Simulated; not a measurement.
Start from YN in the rock salt structure (space group Fm-3m, No. 225; a = 4.856 Å). Axes: x, y, z lie along the cube axes.

It is then changed as follows: tensor shear ε_xy = −0.58 % (engineering shear γ = -0.0116), atoms relaxed at fixed cell.

Levels (PAW): PBEsol (420 eV, no spin-orbit coupling); r2SCAN (500 eV, no spin-orbit coupling).

The geometry is relaxed with PBEsol.

| Item | Value |
|---|---|
| PBEsol smallest direct gap | 0.42 eV |
| PBEsol width of the top valence band | 2.34 eV |
| PBEsol band gap | 0.05 eV |

With r2SCAN at the same geometry, the smallest direct gap goes up by 0.47 eV (0.42 eV → 0.89 eV); the width of the top valence band goes up by 0.03 eV, from 2.34 eV to 2.37 eV; the band gap rises by 0.46 eV, from 0.05 eV to 0.51 eV.

Single points use the geometry relaxed with PBEsol. The cells carry an imposed strain or load. Stability against distortions was not tested. The base started in Pnma and relaxed to Fm-3m at this level. The zero or small gap of YN can change with the level of theory.
